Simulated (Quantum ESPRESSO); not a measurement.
## Quantum ESPRESSO run on Zr₄CuNi (I422, 6 atoms in the cell): self-consistent single point

Computed with PBEsol, SSSP 1.1.2 efficiency (PBE) pseudopotentials (plane waves; Quantum ESPRESSO).

This input was run:

```fortran
&control
   calculation = 'scf'
   prefix = 'run'
   outdir = './out'
   pseudo_dir = './'
   tprnfor = .true.
   tstress = .true.
/
&system
   ibrav = 0
   celldm(1) = 10.08759356
   nat = 6
   ntyp = 3
   ecutwfc = 50
   ecutrho = 400
   occupations = 'smearing'
   smearing = 'gaussian'
   degauss = 0.0099958
   input_dft = 'pbesol'
/
&electrons
   conv_thr = 1.0e-11
   mixing_beta = 0.7
/
ATOMIC_SPECIES
Zr    91.2240  Zr_pbe_v1.uspp.F.UPF
Cu    63.5460  Cu_pbe_v1.2.uspp.F.UPF
Ni    58.6934  ni_pbe_v1.4.uspp.F.UPF
ATOMIC_POSITIONS bohr
Zr    8.23428160    2.00741671    2.46027696
Zr   -2.00741671    8.23428160    2.46027696
Zr    4.21944819   -2.00741671    2.46027696
Zr    2.00741671    4.21944819    2.46027696
Cu    0.00000000    0.00000000    4.92055392
Ni    0.00000000    0.00000000    0.00000000
K_POINTS automatic
5 5 5  0 0 0
CELL_PARAMETERS alat
  -0.61727952     0.61727952     0.48778273
   0.61727952    -0.61727952     0.48778273
   0.61727952     0.61727952    -0.48778273
```

Log, with long lists cut:

```
     Message from routine setup:
     using ibrav=0 with symmetry is DISCOURAGED, use correct ibrav instead
     G-vector sticks info
     --------------------
     sticks:   dense  smooth     PW     G-vecs:    dense   smooth      PW
     Sum        2763    1381    399               103083    36507    5615

     bravais-lattice index     =            0
     lattice parameter (alat)  =      10.0876  a.u.
     unit-cell volume          =     763.1552 (a.u.)^3
     number of atoms/cell      =            6
     number of atomic types    =            3
     number of electrons       =        85.00
     number of Kohn-Sham states=           52
     kinetic-energy cutoff     =      50.0000  Ry
     charge density cutoff     =     400.0000  Ry
     scf convergence threshold =      1.0E-11
     mixing beta               =       0.7000
     number of iterations used =            8  plain     mixing
     Exchange-correlation= PBESOL
                           (   1   4  10   8   0   0   0)

     crystal axes: (cart. coord. in units of alat)
               a(1) = (  -0.617280   0.617280   0.487783 )
               a(2) = (   0.617280  -0.617280   0.487783 )
               a(3) = (   0.617280   0.617280  -0.487783 )

     reciprocal axes: (cart. coord. in units 2 pi/alat)
               b(1) = (  0.000000  0.810006  1.025047 )
               b(2) = (  0.810006  0.000000  1.025047 )
               b(3) = (  0.810006  0.810006  0.000000 )

     ./Zr_pbe_v1.uspp.F.UPF
     Pseudo is Ultrasoft + core correction, Zval = 12.0
     Using radial grid of  887 points,  6 beta functions with:
     Q(r) pseudized with  6 coefficients,  rinner =    1.200   1.200   1.200
                                                       1.200   1.200

     ./Cu_pbe_v1.2.uspp.F.UPF
     Pseudo is Ultrasoft + core correction, Zval = 19.0
     Using radial grid of  867 points,  6 beta functions with:
     Q(r) pseudized with  8 coefficients,  rinner =    1.150   1.150   1.150
                                                       1.150   1.150

     ./ni_pbe_v1.4.uspp.F.UPF
     Pseudo is Ultrasoft + core correction, Zval = 18.0
     Using radial grid of  865 points,  6 beta functions with:
     Q(r) pseudized with 10 coefficients,  rinner =    0.980   0.980   0.980
                                                       0.980   0.980

     atomic species   valence    mass     pseudopotential
     Zr               12.00    91.22400     Zr( 1.00)
     Cu               19.00    63.54600     Cu( 1.00)
     Ni               18.00    58.69340     Ni( 1.00)

      8 Sym. Ops. (no inversion) found

   Cartesian axes

     site n.     atom                  positions (alat units)
         1        Zr     tau(   1) = (   0.8162781   0.1989986   0.2438914  )
         2        Zr     tau(   2) = (  -0.1989986   0.8162781   0.2438914  )
         3        Zr     tau(   3) = (   0.4182809  -0.1989986   0.2438914  )
         4        Zr     tau(   4) = (   0.1989986   0.4182809   0.2438914  )
         5        Cu     tau(   5) = (   0.0000000   0.0000000   0.4877827  )
         6        Ni     tau(   6) = (   0.0000000   0.0000000   0.0000000  )

     number of k points=    18  Gaussian smearing, width (Ry)=  0.0100
                       cart. coord. in units 2pi/alat
        k(    1) = (   0.0000000   0.0000000   0.0000000), wk =   0.0160000
        k(    2) = (   0.1620012   0.1620012   0.0000000), wk =   0.0640000
        k(    3) = (   0.3240023   0.3240023   0.0000000), wk =   0.0640000
   [... 15 lines left out ...]

     Dense  grid:   103083 G-vectors     FFT dimensions: (  72,  72,  72)

     Smooth grid:    36507 G-vectors     FFT dimensions: (  45,  45,  45)

     Initial potential from superposition of free atoms

     starting charge      81.9914, renormalised to      85.0000

     negative rho (up, down):  2.503E-01 0.000E+00

     Self-consistent Calculation

     iteration #  1     ecut=    50.00 Ry     beta= 0.70
     Davidson diagonalization with overlap
     ethr =  1.00E-02,  avg # of iterations =  2.1

     negative rho (up, down):  2.405E-01 0.000E+00

     total energy              =   -1131.76749600 Ry
     estimated scf accuracy    <      14.91949871 Ry

     iteration #  2     ecut=    50.00 Ry     beta= 0.70
     Davidson diagonalization with overlap
     ethr =  1.00E-02,  avg # of iterations =  3.1

     negative rho (up, down):  2.426E-01 0.000E+00

     total energy              =   -1138.90868786 Ry
     estimated scf accuracy    <      60.83894484 Ry

     iteration #  3     ecut=    50.00 Ry     beta= 0.70
     Davidson diagonalization with overlap
     ethr =  1.00E-02,  avg # of iterations =  2.7

     negative rho (up, down):  2.444E-01 0.000E+00

     total energy              =   -1142.16163667 Ry
     estimated scf accuracy    <       8.33012241 Ry

   [... 14 blocks of this kind left out ...]

     iteration # 18     ecut=    50.00 Ry     beta= 0.70
     Davidson diagonalization with overlap
     ethr =  1.00E-13,  avg # of iterations =  3.4

     negative rho (up, down):  2.448E-01 0.000E+00

     total energy              =   -1142.42226177 Ry
     estimated scf accuracy    <          3.2E-11 Ry

     iteration # 19     ecut=    50.00 Ry     beta= 0.70
     Davidson diagonalization with overlap
     ethr =  1.00E-13,  avg # of iterations =  1.2

     negative rho (up, down):  2.448E-01 0.000E+00

     End of self-consistent calculation

          k = 0.0000 0.0000 0.0000 (  4587 PWs)   bands (ev):

   -98.4099 -88.4310 -55.7886 -55.7886 -55.7784 -48.8447 -48.8440 -48.8440
   -33.5874 -33.5007 -33.4202 -33.4202 -11.9136 -11.8660 -11.8018 -11.8018
   -11.7242 -11.7242 -11.5620 -11.5327 -11.5096 -11.2424 -11.2424 -11.1928
     8.0960  10.6493  10.9655  10.9655  11.2038  11.2089  11.3845  12.5457
    12.7591  12.8194  12.8194  13.1035  13.8703  13.8703  13.9036  14.3455
    14.3455  14.4076  14.6756  15.0573  15.0573  15.1571  16.5433  16.6066
    16.6654  16.9078  16.9078  18.6411

          k = 0.1620 0.1620 0.0000 (  4546 PWs)   bands (ev):

   -98.4099 -88.4310 -55.7886 -55.7886 -55.7784 -48.8447 -48.8440 -48.8440
   -33.5768 -33.5004 -33.4311 -33.4201 -11.8959 -11.8786 -11.8506 -11.8033
   -11.7168 -11.6698 -11.5537 -11.5246 -11.4649 -11.3090 -11.2436 -11.2097
     8.4365  10.6801  10.9124  11.0354  11.1646  11.3195  11.3429  12.4259
    12.5893  12.6417  12.9029  12.9891  13.5935  13.8463  13.9546  14.2064
    14.3324  14.4506  14.6791  14.9420  15.1074  15.2151  16.6854  16.7031
    16.7721  16.8732  16.9236  18.7787

   [... 16 blocks of this kind left out ...]

     the Fermi energy is    14.8172 ev

!    total energy              =   -1142.42226177 Ry
     estimated scf accuracy    <          1.6E-12 Ry
     smearing contrib. (-TS)   =      -0.00334943 Ry
     internal energy E=F+TS    =   -1142.41891234 Ry

     The total energy is F=E-TS. E is the sum of the following terms:
     one-electron contribution =    -709.99940862 Ry
     hartree contribution      =     394.48326729 Ry
     xc contribution           =    -143.89451667 Ry
     ewald contribution        =    -683.00825433 Ry

     convergence has been achieved in  19 iterations

     negative rho (up, down):  2.448E-01 0.000E+00

     Forces acting on atoms (cartesian axes, Ry/au):

     atom    1 type  1   force =     0.00123199    0.00123199   -0.00000000
     atom    2 type  1   force =    -0.00123199    0.00123199   -0.00000000
     atom    3 type  1   force =    -0.00123199   -0.00123199    0.00000000
     atom    4 type  1   force =     0.00123199   -0.00123199    0.00000000
     atom    5 type  2   force =     0.00000000    0.00000000    0.00000000
     atom    6 type  3   force =    -0.00000000    0.00000000   -0.00000000

     Total force =     0.003485     Total SCF correction =     0.000001

     negative rho (up, down):  2.448E-01 0.000E+00
          total   stress  (Ry/bohr**3)                   (kbar)     P=      -52.40
  -0.00035369  -0.00000000  -0.00000000          -52.03       -0.00       -0.00
  -0.00000000  -0.00035369  -0.00000000           -0.00      -52.03       -0.00
  -0.00000000  -0.00000000  -0.00036127           -0.00       -0.00      -53.14

   JOB DONE.
```

The run converged in 19 iterations.

The starting cell comes from a database of computed structures (which also holds hypothetical and non-ambient phases and stackings), without a prior relaxation at this level. Spin polarisation is off. With a pressure of about -5 GPa the cell is away from its equilibrium volume at this level.

Cost on one core of a shared machine: roughly 2 min.
